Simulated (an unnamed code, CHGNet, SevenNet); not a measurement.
WCl6 (R-3, No. 148): properties by level of theory

| level (code) | lattice parameter a (Å) | c axis length (Å) |
|---|---|---|
| CHGNet-r²SCAN | 6.309 | 17.506 |
| SevenNet-0 | ___ | 17.578 |
| SevenNet-l3i5 | 6.721 | 17.633 |
| LDA (unnamed code) | 5.865 | 15.985 |
| r²SCAN (unnamed code) | 6.253 | 17.120 |
| r²SCAN-D4 (unnamed code) | ___ | 16.800 |

Problem. Some entries are withheld; supply them.

Solution. 
- SevenNet-0, lattice parameter a (Å): 6.736
- r²SCAN-D4 (unnamed code), lattice parameter a (Å): 6.126

Caveats: the cell moved over 20 % in volume from its start (SevenNet-0, SevenNet-l3i5). The unnamed code's density-functional and Hartree–Fock values are scalar-relativistic unless marked +SOC, with PAW data made under PBE.

The computed numbers hold no vibrational or temperature effects.
